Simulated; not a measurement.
Structures of equal composition on the (0001) surface of 4H silicon carbide (Si plane on top): (√3x√3)R30° Pb adatom at H3; (√3x√3)R30° Pb adatom at T4. The slabs share one bottom face, and each structure is named by its start. These are constructed structures in small cells; real faces may alloy, dewet or reconstruct in larger ones, and not all known structures of the face are among them. Slabs of about 10 Å, Fermi-Dirac smearing of 0.025 eV. Bottom of the slabs: H caps. Relaxed from the named starts with such symmetry as they have, on meshes of like density; energies extrapolated to zero smearing; spin only where a row says so; no spin-orbit coupling, no U. Brackets mark spin-polarised runs, whose order is one that fits the cell. Where a second, spin-polarised start was run, the lower counts.

Method: r2SCAN, at the PBE geometry (plane waves to 500 eV, PAW).

Q: Order them by energy per 1x1 cell (lowest first) at the level r2SCAN, at the PBE geometry.

A: (√3x√3)R30° Pb adatom at T4 (0.000 eV [spin, 1.0 μB a cell], gap 0.41 eV on the mesh), (√3x√3)R30° Pb adatom at H3 (0.101 eV [spin, 1.0 μB a cell], gap 0.43 eV on the mesh)
